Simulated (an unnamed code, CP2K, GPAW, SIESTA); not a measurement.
# One structure in several programs: Y2Al3Si2 (C2/m, 7 atoms in the cell)

Self-consistent single point.

```xyz
7
Lattice="5.0632 -2.0142 0.0000 5.0632 2.0142 0.0000 -1.2739 0.0000 6.4631" Properties=species:S:1:pos:R:3 pbc="T T T"
Y      2.9831     0.0000     4.3810
Y      5.8693     0.0000     2.0820
Al     5.9259     0.0000     5.6109
Al     2.9265     0.0000     0.8522
Al     0.0000     0.0000     0.0000
Si     8.7393     0.0000     2.3169
Si     0.1131     0.0000     4.1461
```

Shared settings, as the unnamed code writes them: kpoints.mp_grid.grid = 6 6 4; scf.occupations.method = gaussian; scf.occupations.width = 0.0037 Ry. Potentials and cutoffs stand in the table.

```tsv
code	model	pressure (GPa)	largest force (eV/Å)	cutoff
CP2K	PBEsol, GPW, DZVP-MOLOPT-SR-GTH basis, GTH-PBE potentials (GTH_POTENTIALS)	0.29	0.133	grid 500 Ry
SIESTA	GGA PBEsol, numerical atomic orbitals DZP, PseudoDojo PBEsol standard norm-conserving potentials (rewritten from UPF to PSML)	-0.87	0.170	grid 400 Ry
GPAW	PBEsol, GPAW PAW datasets PBEsol (made by gpaw-setup)	-0.74	0.109	600 eV
unnamed code	PBEsol, PAW files made with PBE	-0.79	0.102	30.9 Ry
```

Size of the force on each atom (eV/Å): Sizes of forces hide their directions.

```tsv
code	Y1	Y2	Al3	Al4	Al5	Si6	Si7
CP2K	0.123	0.123	0.046	0.046	0.000	0.133	0.133
SIESTA	0.160	0.160	0.065	0.065	0.000	0.170	0.170
GPAW	0.109	0.109	0.048	0.048	0.000	0.098	0.098
unnamed code	0.102	0.102	0.049	0.049	0.000	0.086	0.086
```

The spread over the programs that give each value: pressure within 1.16 GPa; largest force within 0.068 eV/Å.

CP2K and SIESTA use small atom-centred bases, whose incompleteness enters pressures, forces and empty levels differently from a plane-wave cutoff. The unnamed code's pressure is given at a fixed set of plane waves, as the other plane-wave codes print theirs. In the pressure, CP2K (by 1.06) lies more than 1 GPa from the median of the plane-wave programs. In the force vectors, SIESTA (by 0.084) lies more than 0.08 eV/Å from the median of the plane-wave programs.

The starting cell comes from a database of computed structures (which also holds hypothetical and non-ambient phases and stackings), without a prior relaxation at this level. Its lattice was rescaled by a random factor within 2.5 % of one.

Keys are those of the unnamed code.
